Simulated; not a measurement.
Consider C in the diamond structure (space group Fd-3m, No. 227; a = 3.554 Å).

The change: a hydrostatic pressure of 30 GPa.

Levels (PAW): PBEsol (420 eV, no spin-orbit coupling); PBEsol+SOC (420 eV, noncollinear with spin-orbit coupling).

The geometry is relaxed with PBEsol.

| Quantity | Value |
|---|---|
| PBEsol valence-band top at Γ | 0.00, 0.00, 0.00 eV |
| PBEsol lowest conduction level above the VBM at special points | X 4.75 eV; U 5.71 eV; K 5.71 eV; Γ 5.74 eV |
| PBEsol smallest direct gap | 5.74 eV |

With PBEsol+SOC at the same geometry, the valence-band top at Γ (three highest Kramers pairs, from the VBM) becomes 0.00, 0.00, -0.01 eV (PBEsol: 0.00, 0.00, 0.00 eV); the lowest conduction level above the VBM at special points changes from X 4.75 eV; U 5.71 eV; K 5.71 eV; Γ 5.74 eV to X 4.75 eV; U 5.71 eV; K 5.71 eV; Γ 5.72 eV; the smallest direct gap decreases by 0.013 eV, from 5.74 eV to 5.72 eV; the hole mass (degenerate bands, along [100]) is 0.28, 0.42 mₑ (at Γ). The threefold valence maximum splits by Δso ≈ 14 meV.

Single points use the geometry relaxed with PBEsol. Differences between runs with and without spin-orbit coupling are approximate. Load acts through the strain it causes; cell and atoms are relaxed under it. Masses are band curvatures over ±0.01 Å⁻¹ around the edge. Stability against distortions was not tested. No other phases were tried under pressure.
